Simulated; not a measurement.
## Brucite Ca(OH)2 (model structure): equilibrium volume per atom by level of theory

No measured value is used here.

```
level (code)         value (Å³/atom)
-------------------  ---------------
LDA                    9.79
PBE                       …
PBEsol                10.47
PBE-D3(BJ)            10.64
PBE-D4                10.81
rVV10                 10.78
HSE06                     …
```

Task: Complete the blanks.

Result: 
- PBE, value (Å³/atom): 11.38
- HSE06, value (Å³/atom): 11.19

K meshes differ between the levels. The program's density-functional and Hartree–Fock values are scalar-relativistic unless marked +SOC, with PAW data made under PBE.

A model structure was made by putting elements into a prototype or built by hand; it is no filed structure, need not be a known phase, and can be a saddle point held by its symmetry.
